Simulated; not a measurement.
Take InN in the wurtzite structure (space group P6_3mc, No. 186; a = 3.547 Å, c = 5.723 Å) as the base.

The other end (x = 1) is GaN in the wurtzite structure (space group P6_3mc, No. 186): 11.37 Å³/atom, gap 2.35 eV.

Computed with r2SCAN (plane waves to 500 eV, PAW, no spin-orbit coupling).

Before the change:

The volume per atom is 15.59 Å³.

The change: Ga replaces 83.3 % of the In, ordered in a cell of 12 atoms (starting symmetry Cm) and fully relaxed.

Starting cell:

```xyz
12
Lattice="-3.2577 0.0000 0.0000 1.6289 -2.8213 -5.2551 0.0000 -5.6425 5.2551" Properties=species:S:1:pos:R:3 pbc="T T T"
Ga     0.0000    -7.5233     0.0119
Ga    -1.6289    -4.7021     0.0119
Ga     0.0000    -1.8808     0.0119
Ga    -1.6289    -6.5829     2.6394
In     0.0000    -3.7617     2.6394
Ga     0.0000    -3.7617    -2.6157
N      0.0000    -1.8808    -1.9815
N     -1.6289    -4.7021     3.2736
N     -1.6289    -4.7021    -1.9815
N     -1.6289    -6.5829     0.6461
N      0.0000    -3.7617     0.6461
N     -1.6289    -0.9404     0.6461
```

Q: Predict the new mean first-shell distances, mixing energy and volume per atom.

A: The mean first-shell distances is In–N 2.111 Å (shortest bond in the end compound 2.161 Å), Ga–N 1.961 Å (shortest bond in the end compound 1.946 Å); the mixing energy amounts to +0.04 eV/atom (to 0.01 eV only: unlike meshes or grids); the volume per atom shrinks by 3.57 Å³, from 15.59 Å³ to 12.02 Å³.

Each cell is one ordered arrangement of few atoms, which overstates ordering effects compared with a random alloy. Stability against distortions was not tested. The zero or small gap of InN can change with the level of theory.

The program is an electronic-structure code.
